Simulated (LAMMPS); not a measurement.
System: disordered CdTe, 4096 atoms, at 940 K and 0 GPa, quenched from the melt to that temperature within a few picoseconds. Its atoms diffuse only slowly, so it is closer to a glass than to an equilibrium liquid.

Computed with classical MD, pair style sw, file CdTeZnSeHgS0.sw; code LAMMPS.

Give the density, the volume per atom, the enthalpy per atom, the most common Te-Cd-Te angle as this potential yields it.

density: 5.590 ± 0.005 g/cm³; volume per atom: 35.65 ± 0.03 Å³; enthalpy per atom: -1.639 ± 0.006 eV; most common Te-Cd-Te angle: in the 3° bin centred on 106.5° (mean of all 108°).

Caution: enthalpy drifts during the constant-pressure average: a transition or slow ageing. The values belong to this quench and its short run, not to equilibrium.
